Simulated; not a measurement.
Starting structure for N on the 1x1 (111) surface of fcc Rh, one in a 1x1 cell, started at the site 'hollow Rh-Rh-Rh over Rh at depth 2.2 Å'.

```xyz
5
Lattice="2.7082 0.0000 0.0000 -1.3541 2.3454 0.0000 0.0000 0.0000 26.0000" Properties=species:S:1:pos:R:3 pbc="T T T"
Rh     0.0000     1.5636     9.7330
Rh     1.3541     0.7818    11.9106
Rh     0.0000     0.0000    14.0894
Rh     0.0000     1.5636    16.2670
N      1.3541     2.3454    17.7870
```

These are PBE (plane waves to 420 eV, PAW) values and carry that method's errors.

Slab: 5 atoms, 6.5 Å thick at the start under the adsorbate (thin: gaps and levels are the slab's own); k 12x12x1, smearing 0.1 eV, dipole-corrected; 2 atoms held, the rest relaxed; start symmetry kept, larger cells not searched; no spin, no spin-orbit, no U, no dispersion correction. Held atoms (counted from 1): 1, 2.

**Question.** Which atoms move most when this structure relaxes, how far, and what energy is gained?

**Answer.** the energy falls by 0.86 eV. At the end it is bonded to 3 Rh. In PBE it is, or lies within 0.03 eV of, the lowest of the starts that converged. Moves over a fifth of the largest (Å, atoms counted from 1):

| atom | Δx | Δy | Δz |
|---|---|---|---|
| Rh4 | 0.00 | 0.00 | 0.17 |
| N5 | 0.00 | 0.00 | -0.17 |

Path of the relaxation:

| step | E − E_final (eV) | largest force component (eV/Å) |
|---|---|---|
| 1 | 0.860 | 4.872 |
| 2 | 0.048 | 1.202 |
| 3 | 0.004 | 0.146 |
| 4 | 0.000 | 0.070 |
| 5 | 0.000 | 0.006 |
